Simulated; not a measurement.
## PBE against PBEsol: Ag2O, Ag → Cd

Take Ag₂O (space group Pn-3m, No. 224; a = 4.812 Å) as the base.

(Cell as relaxed with PBE.)

Levels (PAW): PBE (420 eV, without spin-orbit coupling); PBEsol (420 eV, no spin-orbit coupling).

Each level relaxes its own structure.

| base | PBE | PBEsol |
|---|---|---|
| volume per atom | 18.58 Å³ | 17.38 Å³ |
| lattice parameter a | 4.812 Å | 4.707 Å |
| band gap | zero | zero |

Modification: every Ag is replaced by Cd, then cell and atoms are relaxed.

```json
[
 {"quantity": "shortest interatomic distance", "PBE": "2.204 Å", "PBEsol": "2.160 Å"},
 {"quantity": "band gap", "PBE": "zero", "PBEsol": "zero"}
]
```

PBE's shortest interatomic distance lies 0.044 Å above PBEsol's (2.0 %); the two agree on the band gap. Neither level is exact; PBEsol is the comparison here, not a measurement.

No phonon test of stability was made. As relaxed here, Cd2O is a hypothetical phase, not in the database extracts checked. No Hubbard U is applied, and correlation can decide whether such a compound is a metal. The final runs are not spin-polarised. The zero or small gap of Ag2O can change with the level of theory.
